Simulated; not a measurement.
## How the cohesive energy of Si (Cmcm, No. 63, 12 atoms in the cell; start mp-1095269; another form than the element's usual one) moves with the method

No measured value is used here.

```csv
level (code),value (eV/atom),cell (Å³/atom)
LDA,(withheld),21.18
PBE,4.47,22.00
PBEsol,(withheld),21.56
PBE-D3(BJ),4.75,21.44
r²SCAN,4.56,21.70
r²SCAN+rVV10,4.70,21.58
```

Question: Fill in the missing entries.

Answer: 
- LDA, value (eV/atom): 5.20
- PBEsol, value (eV/atom): 4.85

Free atoms are spin-polarised, in the lowest state found; at levels without +SOC their spin–orbit coupling is left out.  LDA, PBE, PBEsol, PBE-D3(BJ), r²SCAN, r²SCAN+rVV10: the relaxation could not lower the start's symmetry, so the cell can be a saddle point above a distorted one. Each level is taken at its own relaxed cell. Cutoffs differ between the levels. The program's density-functional and Hartree–Fock values are scalar-relativistic unless marked +SOC, with PAW data made under PBE.

A start named mp-… is a Materials Project structure, which need not be a measured phase.
